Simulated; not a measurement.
# What uniaxial stress, 8 GPa tension along z does to VN

Take VN in the rock salt structure (space group Fm-3m, No. 225; a = 4.103 Å; weakly magnetic (sensitive to the mesh)) as the base. Axes: x, y, z lie along the cube axes.

The change: uniaxial stress, 8 GPa tension along z; all other stress components relax to zero.

Method: Kohn–Sham DFT with the r2SCAN functional, run with PAW and 500 eV plane waves, no spin-orbit coupling. k-mesh 19×19×19 (Γ-centred); smearing 0.05 eV (Fermi–Dirac).

Volume per atom: 8.85 Å³ (base 8.63 Å³)
Space group: I4/mmm (No. 139) (base Fm-3m (No. 225))
Shortest interatomic distance: 2.051 Å (base 2.051 Å)
Energy relative to the base (free energy F): +5.8 meV/atom
Band gap: zero (base zero)
Magnetic state: ferromagnetic (base weakly magnetic (sensitive to the mesh))
Largest site moment: 0.80 μB (base 0.30 μB)
Strain response (xx, yy, zz): (+0.00, +0.00, +2.52) % (rough)

Final structure:

```
CELL_PARAMETERS angstrom
      0.00000     2.05145     2.10315
      2.05145     0.00000     2.10315
      2.05145     2.05145     0.00000
ATOMIC_POSITIONS crystal
  N  0.00000 0.00000 0.00000
  V  0.50000 0.50000 0.50000
```

Cost of the whole job for the changed cell (relaxation, final SCF and bands): about 9 core-minutes (a rough figure).

Other magnetic orders, which the real material may have, were not ruled out. Without a gap, meshes like the base's 19×19×19 leave anisotropic stresses uncertain by several tenths of a GPa, and small strain energies with them. Stability under load was not tested beyond the relaxation. Starting moments died away, wholly or in part, for the base; another magnetic solution may exist.
